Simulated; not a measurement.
Partial pair distribution functions of a relaxed model of amorphous silicon (Si$_{64}$), broadened by 0.06 Å; density 2.29 g/cm³. Calculation: PBE, scalar-relativistic without spin-orbit coupling (plane waves to 420 eV, PAW).

It comes from a melt-quench run on a machine-learned potential (CHGNet), relaxed afterwards by DFT. The hot cell started wider than the set density and was brought back towards it in steps. It is the lowest in DFT energy of 2 quenches. It is a model cell: composition and starting density were chosen by hand, and all elements were melted together. No dispersion term was used. A short ab initio anneal came between quench and relaxation. Its density started from a set value of 2.29 and ended at 2.29 g/cm³. The quench (nominally 58 K/ps over its main leg) was far faster than any real one, so the model tends to hold more defects than a real film. One small periodic cell is one sample of the glass; other quenches scatter about these values. The volume was free in the relaxation, at fixed shape. Stress components on the final sampling reach 1.4 GPa. On a 2×2×2 Γ-centred mesh force components of up to 0.24 eV/Å stay, since the relaxation ran on one k-point at (1/4, 1/4, 1/4).

| r (Å) | g Si-Si |
|---|---|
| 2.10 | 0.00 |
| 2.20 | 0.26 |
| 2.30 | 3.15 |
| 2.40 | 5.24 |
| 2.50 | 2.33 |
| 2.60 | 0.58 |
| 2.70 | 0.20 |
| 2.80 | 0.20 |
| 2.90 | 0.20 |
| 3.00 | 0.19 |
| 3.10 | 0.25 |
| 3.20 | 0.43 |
| 3.30 | 0.61 |
| 3.40 | 0.90 |
| 3.50 | 1.26 |
| 3.60 | 1.47 |
| 3.70 | 1.46 |
| 3.80 | 1.66 |
| 3.90 | 1.69 |
| 4.00 | 1.52 |
| 4.10 | 1.20 |
| 4.20 | 0.95 |
| 4.30 | 0.94 |
| 4.40 | 1.06 |
| 4.50 | 1.00 |
| 4.60 | 0.81 |
| 4.70 | 0.67 |
| 4.80 | 0.68 |
| 4.90 | 0.61 |
| 5.00 | 0.71 |
| 5.10 | 0.89 |
| 5.20 | 0.94 |
| 5.30 | 0.97 |
| 5.40 | 1.02 |

Within 2.72 Å each Si has 4.19 Si neighbours on average.
